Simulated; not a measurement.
Start of a relaxation of cubic ZrO2 (1 1 1) on zinc-blende GaAs (1 1 1) (film strained to the substrate, started from cuts of the bulks and a machine-learned relaxation), prepared with a machine-learned potential:

```xyz
72
Lattice="7.0370 0.0000 -0.0276 -3.5185 6.0942 -0.0137 -3.6175 1.5826 28.3289" Properties=species:S:1:pos:R:3 pbc="T T T"
As    -2.5620     3.4027     1.8871
As     1.5370     7.1241     1.8570
As     2.6653     1.7053     1.8641
As     0.5475     4.1031     4.8530
As    -2.9671     6.1322     4.9594
As     4.0533     2.0618     5.3533
As     2.9275     4.2314     8.3431
As    -0.5867     6.1161     8.4012
As    -0.5410     2.1624     8.3474
As    -1.6684     4.3376    11.8336
As     1.9436     6.3911    11.8069
As     1.9373     2.2744    11.4936
Ga     1.6577     6.2564     4.2373
Ga     1.8510     2.0576     4.2369
Ga    -1.8848     3.9710     4.2736
Ga    -2.9120     6.2024     7.4701
Ga     4.0864     2.0970     7.7883
Ga     0.5966     4.1658     7.3796
Ga    -0.3846     6.2475    10.8610
Ga    -0.4876     2.3323    10.7925
Ga     3.0663     4.4089    10.7772
Ga     0.3229     5.1252    13.8770
Ga     1.8098     2.8026    13.8539
Ga    -1.1490     2.3658    13.9301
O      0.2729     5.3279    15.8408
O     -3.0457     5.5383    16.0203
O      2.0921     2.6686    15.9966
O     -1.1903     2.6977    15.9549
O      2.2313     4.6708    17.7476
O     -1.3562     4.6314    17.8205
O      4.0115     1.4529    17.1135
O      0.4504     1.4706    17.7267
O     -3.1128     3.3143    19.1084
O      0.4887     3.5328    19.1415
O     -4.9700     6.7962    19.2026
O     -1.1223     6.8216    19.1430
O     -1.2045     2.6934    20.9234
O      2.1392     2.6806    20.9423
O     -3.0308     5.5838    20.2506
O      0.4603     5.5039    20.8379
O      0.4553     1.3184    22.2784
O     -3.0293     1.5493    22.3242
O     -1.4711     4.8045    22.3552
O     -4.6098     4.8239    22.3321
O     -1.1607     6.7933    24.0878
O     -4.9159     6.7877    24.1155
O      0.4920     3.6004    23.3709
O     -3.0445     3.4858    24.0693
O      0.4773     5.3946    25.4415
O     -3.0287     5.6628    25.4132
O      2.0206     2.8085    25.5021
O     -1.0508     2.8230    25.4967
O     -4.6562     4.7805    27.2284
O     -1.3986     4.7861    27.2189
O     -3.0225     1.6167    26.9436
O      0.4816     1.4765    27.1952
Zr    -3.0811     3.5809    16.9528
Zr     0.4470     3.5652    17.0016
Zr    -4.7254     6.5946    16.9714
Zr    -1.3265     6.5648    16.9286
Zr     0.4718     1.5668    20.0908
Zr     3.9872     1.5631    20.2087
Zr    -1.2491     4.5959    20.0370
Zr     2.2064     4.5947    20.0373
Zr     0.4770     5.6487    23.2385
Zr    -3.0415     5.6679    23.3594
Zr     2.2561     2.6113    23.2066
Zr    -1.2876     2.6180    23.2259
Zr    -3.0285     3.6655    26.2898
Zr     0.4862     3.6713    26.7065
Zr    -4.7707     6.6892    26.3011
Zr    -1.2919     6.6986    26.2828
```

Method: PBE (plane waves to 420 eV, PAW). Spin–orbit coupling is left out; the runs are not spin-polarised. Its k-point mesh 4×4×1, Fermi–Dirac width 0.05 eV.

Held fixed: cell quantities a, b, gamma; free forces relaxed under 0.04 eV/Å.

Problem. What does it relax into, and how much energy is released?

Solution. The energy falls by 2.932 eV, and the end has space group P1.

```xyz
72
Lattice="7.0367 -0.0001 -0.0690 -3.5182 6.0943 0.0225 -3.7831 1.6556 28.5870" Properties=species:S:1:pos:R:3 pbc="T T T"
As    -2.5499     2.2961     1.7273
As     1.0220     5.9055     1.7507
As     2.3673     1.0320     1.7321
As     0.3375     3.1928     4.8429
As    -3.1809     5.2297     4.8900
As     3.8693     1.1817     5.2391
As     2.6877     3.2493     8.2287
As    -0.8214     5.2058     8.3338
As    -0.7549     1.1687     8.3338
As    -1.9876     3.2345    11.6930
As     1.5740     5.2955    11.7016
As     1.5924     1.1952    11.8004
Ga     1.4261     5.3699     4.1492
Ga     1.6643     1.1535     4.1448
Ga    -2.0903     3.0744     4.1482
Ga    -3.1373     5.2448     7.3925
Ga     3.8884     1.1729     7.6412
Ga     0.3351     3.2049     7.3521
Ga    -0.7915     5.2810    10.8163
Ga    -0.7383     1.2398    10.8078
Ga     2.5910     3.2222    10.6628
Ga     0.8304     4.3310    13.9325
Ga     3.0063     2.7051    13.5072
Ga    -0.8151     2.2180    13.8507
O      0.8044     5.3607    15.5690
O     -3.0384     5.7769    16.1930
O      2.0889     2.9824    16.4667
O     -1.4363     3.1677    16.1871
O      2.0520     5.2569    17.8929
O     -1.2534     5.1310    17.9665
O      3.9193     1.4831    17.2293
O      0.1064     1.7927    17.6217
O     -3.1142     3.6748    19.1549
O      0.4312     3.7537    19.2828
O     -4.9433     7.3061    19.8073
O     -1.4057     7.3779    19.3972
O     -1.3964     3.3315    21.2538
O      2.1966     3.3318    21.1665
O     -3.0960     5.8688    20.6710
O      0.3072     5.9165    20.7583
O      0.4278     1.8515    22.4669
O     -3.1245     1.8997    22.5656
O     -1.4075     5.4385    22.9485
O     -4.8468     5.4555    22.9190
O     -1.3173     7.5713    24.4882
O     -4.8876     7.5412    24.5260
O      0.4181     4.0175    23.9123
O     -3.1424     4.0130    24.2438
O      0.4243     6.0634    25.7585
O     -3.0830     6.1864    25.7644
O      2.1047     3.5713    26.1197
O     -1.2656     3.5945    26.0538
O     -4.8074     5.6237    27.7119
O     -1.3128     5.6059    27.6819
O     -3.0869     2.1941    27.3478
O      0.4155     2.1835    27.4039
Zr    -3.1382     3.8716    17.1055
Zr     0.3479     3.8912    17.1517
Zr    -4.9286     6.9138    16.5138
Zr    -1.6125     7.0547    17.2502
Zr     0.3502     1.9681    20.4281
Zr     3.8752     1.9949    20.4430
Zr    -1.3662     5.0144    20.0630
Zr     2.0894     5.1390    19.9634
Zr     0.4021     6.1854    23.7364
Zr    -3.1222     6.2361    23.7245
Zr     2.1710     3.2390    23.2857
Zr    -1.3862     3.2469    23.4406
Zr    -3.0969     4.3153    26.7122
Zr     0.4158     4.4099    27.1687
Zr    -4.8395     7.4005    26.6829
Zr    -1.3541     7.4225    26.6205
```
